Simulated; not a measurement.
Start from YAs in the rock salt structure (space group Fm-3m, No. 225; a = 5.748 Å; relaxed with 0.1 eV smearing). Axes: x, y, z lie along the cube axes.

Computed with PBEsol/PAW, scalar-relativistic without spin-orbit coupling.

Now apply this change: an isotropic linear strain of +2.41 %; the atoms relax in the strained cell.

Q: Predict the stress tensor and what it implies for the stiffness.

A: Stress of the strained cell less that of the base (GPa, compression positive):
```
   -5.1     0.0     0.0
    0.0    -5.1     0.0
    0.0     0.0    -5.1
```

Then B = −ΔP/(ΔV/V₀) with ΔV/V₀ = 0.0741 gives secant stiffness values (nonlinear terms included at this strain): B ≈ 69 GPa.

As a check, the harmonic strain energy −½ V₀ Δσ:ε is 27 meV/atom; the computed energy rise is 30 meV/atom.

Stability against distortions was not tested. All final runs are without spin polarisation.
